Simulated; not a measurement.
A 53-atom cell of W vacancy + Pt on the W site in bcc W, charge 0, off equilibrium (a step of a relaxation). All values below come from PBE, PAW (plane waves to 420 eV). 4×4×4 shifted k-points, no spin polarisation. The relaxation began from host sites. No random moves were made, so the site's symmetry is held.

```
53
Lattice="9.553 0.000 0.000 0.000 9.553 0.000 0.000 0.000 9.553" Properties=species:S:1:pos:R:3 pbc="T T T"
Pt     1.592     1.592     1.592
W      0.000     0.000     3.184
W      1.592     1.592     4.776
W      0.000     0.000     6.369
W      1.592     1.592     7.961
W      0.000     3.184     0.000
W      1.592     4.776     1.592
W      0.000     3.184     3.184
W      1.592     4.776     4.776
W      0.000     3.184     6.369
W      1.592     4.776     7.961
W      0.000     6.369     0.000
W      1.592     7.961     1.592
W      0.000     6.369     3.184
W      1.592     7.961     4.776
W      0.000     6.369     6.369
W      1.592     7.961     7.961
W      3.184     0.000     0.000
W      4.776     1.592     1.592
W      3.184     0.000     3.184
W      4.776     1.592     4.776
W      3.184     0.000     6.369
W      4.776     1.592     7.961
W      3.184     3.184     0.000
W      4.776     4.776     1.592
W      3.184     3.184     3.184
W      4.776     4.776     4.776
W      3.184     3.184     6.369
W      4.776     4.776     7.961
W      3.184     6.369     0.000
W      4.776     7.961     1.592
W      3.184     6.369     3.184
W      4.776     7.961     4.776
W      3.184     6.369     6.369
W      4.776     7.961     7.961
W      6.369     0.000     0.000
W      7.961     1.592     1.592
W      6.369     0.000     3.184
W      7.961     1.592     4.776
W      6.369     0.000     6.369
W      7.961     1.592     7.961
W      6.369     3.184     0.000
W      7.961     4.776     1.592
W      6.369     3.184     3.184
W      7.961     4.776     4.776
W      6.369     3.184     6.369
W      7.961     4.776     7.961
W      6.369     6.369     0.000
W      7.961     7.961     1.592
W      6.369     6.369     3.184
W      7.961     7.961     4.776
W      6.369     6.369     6.369
W      7.961     7.961     7.961
```

Q: Which atoms (counted from 1) feel the largest forces, and how much energy is released by the end of this relaxation?

A: 
```
atom     Fx     Fy     Fz  size (eV/Å)
----  -----  -----  -----  -----------
Pt1   -0.48  -0.48  -0.48         0.83
W5    -0.29  -0.29   0.58         0.71
W13   -0.29   0.58  -0.29         0.71
W37    0.58  -0.29  -0.29         0.71
```
Relaxation lowers the energy by 0.29 eV.
